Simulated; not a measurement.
SiC (zinc blende; 3C polytype), cell Si32C32, begun in the crystal structure, above the temperature where the real material changes phase or loses its order [in the run: it stayed crystalline; mean temperature 2694 K (target 2760 K)]; MD at a mean temperature of 2694 K and a mean pressure of -0.6 GPa, 2.2 ps sampled (in preparation the cell's shape was held), k-points: Γ only, no spin polarisation or spin-orbit coupling.

Prepared at the same level. The cell wasn't fully relaxed to the target pressure: the run's mean is -0.6 GPa. On the run's last frame a denser k-mesh moved the forces by 0.107 eV/Å rms, the static pressure by 0.16 GPa and the free energy by -53 meV/atom, which is about how far such values are converged. Warnings of the run: stress scf threshold loose, symmetry auto disabled.

Q: What volume per atom; density; coordination of C (bonds up to C-Si 2.78 Å); Si-C-Si angle; C-Si-C angle does the program with PBE give?

A: 
volume per atom: 11.1 Å³
density: 3.00 g/cm³
coordination of C (bonds up to C-Si 2.78 Å): 4.00 (4-fold 100 %)
Si-C-Si angle: mean 109°, spread 8°, most frequent near 110°
C-Si-C angle: mean 109°, spread 8°, most frequent near 110°
